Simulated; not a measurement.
The parent structure is Al$_{2}$Au (space group Fm-3m, No. 225; a = 6.061 Å; relaxed with 0.1 eV smearing). Axes: x, y, z lie along the cube axes.

Level of theory: DFT with PBE, PAW potentials and a 420 eV plane-wave cutoff, no spin-orbit coupling.

It is then changed as follows: a pure shear with ε_xy = ε_yx = 0.0143; the atoms relax in the strained cell.

Question: Predict the stress tensor and what it implies for the stiffness.

Answer: Stress of the strained cell less that of the base (GPa, compression positive):
```
    0.0    -1.4     0.0
   -1.4     0.0     0.0
    0.0     0.0     0.2
```

Then −Δσ/γ with γ = 2ε = 0.0286 gives secant stiffness values (nonlinear terms included at this strain): C66 ≈ 50 GPa.

Stability against distortions was not tested.
